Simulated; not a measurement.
The reference is ZrO₂ in the fluorite structure (space group Fm-3m, No. 225; a = 5.116 Å). Axes: x, y, z lie along the cube axes.

Perturbation: biaxial strain +1.56 %, plane normal [110], relaxed out of plane (Cartesian); in-plane vectors clamped, the third vector and the atoms free.

Levels (PAW): PBE (420 eV, spin-orbit coupling left out); HSE06 (420 eV, no spin-orbit coupling).

The geometry is relaxed with PBE.

```
Item            Value
------------  -------
PBE band gap  3.15 eV
```

Problem. What does HSE06 give at this geometry for the band gap?

Solution. The band gap grows by 1.59 eV (3.15 eV → 4.74 eV).

A biaxial case was relaxed in a doubled cell and then solved in the primitive one. Single points use the geometry relaxed with PBE. HSE06 was sampled on its mesh, a few special points and the semilocal edge points, so its gap is an upper bound. Whether these cells are dynamically stable was not tested. This is not the structure that ZrO2 has at room temperature and ambient pressure.
